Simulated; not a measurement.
Starting structure for a constructed model of the (111)B surface of zinc-blende InAs, As-terminated, 2x2 O adatom at T4 (bottom of the slab: 3 H on 4 bottom sites).

```xyz
36
Lattice="8.7479 0.0000 0.0000 -4.3739 7.5759 0.0000 0.0000 0.0000 31.0000" Properties=species:S:1:pos:R:3 pbc="T T T"
In     2.1870     1.2626     9.9480
In     6.5609     1.2626     9.9480
In     0.0000     5.0506     9.9480
In     4.3739     5.0506     9.9480
As     0.0000     2.5253    10.8409
As     4.3739     2.5253    10.8409
As    -2.1870     6.3132    10.8409
As     2.1870     6.3132    10.8409
In     0.0000     2.5253    13.5193
In     4.3739     2.5253    13.5193
In    -2.1870     6.3132    13.5193
In     2.1870     6.3132    13.5193
As     0.0000     0.0000    14.4122
As     4.3739     0.0000    14.4122
As    -2.1870     3.7879    14.4122
As     2.1870     3.7879    14.4122
In     0.0000     0.0000    17.0907
In     4.3739     0.0000    17.0907
In    -2.1870     3.7879    17.0907
In     2.1870     3.7879    17.0907
As     2.1870     1.2626    17.9835
As     6.5609     1.2626    17.9835
As     0.0000     5.0506    17.9835
As     4.3739     5.0506    17.9835
In     2.1870     1.2626    20.6620
In     6.5609     1.2626    20.6620
In     0.0000     5.0506    20.6620
In     4.3739     5.0506    20.6620
As     0.0000     2.5253    21.5548
As     4.3739     2.5253    21.5548
As    -2.1870     6.3132    21.5548
As     2.1870     6.3132    21.5548
H      2.1870     1.2626     8.1580
H      6.5609     1.2626     8.1580
H      0.0000     5.0506     8.1580
O      2.1870     1.2626    22.8420
```

The numbers are results of PBE (plane waves to 420 eV, PAW), not measurements.

Model: 36-atom slab, 14.7 Å thick at the start with caps and adatoms, 3x3x1 mesh, Fermi-Dirac 0.025 eV, dipole correction, 8 atoms held, the rest relaxed; held to the start's symmetry, so lower structures may exist; spin-polarised, no spin-orbit, no U. Held atoms (counted from 1): 9, 10, 11, 12, 13, 14, 15, 16.

Problem. Which atoms move most when this structure relaxes, how far, and what energy is gained?

Solution. the energy falls by 3.02 eV; 2 As–O bonds formed; 2 As–In bonds broke. The run ends with a moment of 1.0 μB a cell, a value that depends on the mesh. In PBE it lies 0.02 eV a 1x1 cell over the lowest computed structure of the same composition (2x2 O adatom at H3). Moves over a fifth of the largest (Å, atoms counted from 1):

| atom | Δx | Δy | Δz |
|---|---|---|---|
| O36 | 1.13 | -0.65 | -1.77 |
| In25 | -0.60 | 0.35 | -0.48 |
| As30 | 0.08 | -0.62 | 0.48 |
| As31 | 0.58 | 0.24 | 0.48 |
| In28 | 0.44 | -0.26 | 0.24 |
| In4 | -0.01 | 0.00 | 0.56 |
| As32 | 0.31 | -0.18 | -0.39 |

Path of the relaxation:

```csv
step,E − E_final (eV)
1,3.020
3,2.144
6,1.457
8,0.648
11,0.224
13,0.056
16,0.002
19,0.000
```
